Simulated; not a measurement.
Al (fcc), Σ9 (221) [1-10] symmetric tilt. One Sc atom replaces one Al atom in a bicrystal of 28 atoms (one solute to 25 Å² of one boundary, a high coverage); atoms relaxed, cell held. Energies count from the site farthest from both boundaries, which lies only 4.7 Å away; negative means that the solute is drawn to the site. The cell is neutral. k-points: Γ-centred 4×11×2 mesh; occupations: Fermi-Dirac, 0.10 eV; spin polarisation not allowed. Spin-orbit coupling is left out.

Sites tried, by distance from the nearest boundary plane (Å): 0.64, 0.64, 1.03, 1.96.

Does Sc segregate by PBE, and with what energy at each site?

0.64 Å: -0.07 eV; 0.64 Å: -0.07 eV; 1.03 Å: -0.40 eV; 1.96 Å: -0.07 eV. The most favoured site tried binds it by 0.40 eV.
